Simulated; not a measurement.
Structures of equal composition on the (110) surface of bcc Nb: a layer of Mn in place of the second plane; a layer of Mn in place of the third plane. The slabs share one bottom face, and each structure is named by its start. These are constructed structures in small cells; real faces may alloy, dewet or reconstruct in larger ones, and not all known structures of the face are among them. Slabs of about 11 Å with all that they carry, Fermi-Dirac smearing of 0.1 eV. Bottom of the slabs: a bare face, its two planes held. Relaxed from the named starts with such symmetry as they have, on meshes of like density; energies extrapolated to zero smearing; no spin-orbit coupling, no U. Spin-polarised runs, if any, are marked in brackets, and their order is one that fits the cell; the others ran without spin.

These are PBE (plane waves to 420 eV, PAW) values and carry that method's errors.

Task: Rank these by energy per 1x1 cell (lowest first), as PBE gives it.

Result: a layer of Mn in place of the third plane (0.000 eV [spin, 0.5 μB a cell]), a layer of Mn in place of the second plane (0.089 eV [spin, 0.6 μB a cell])
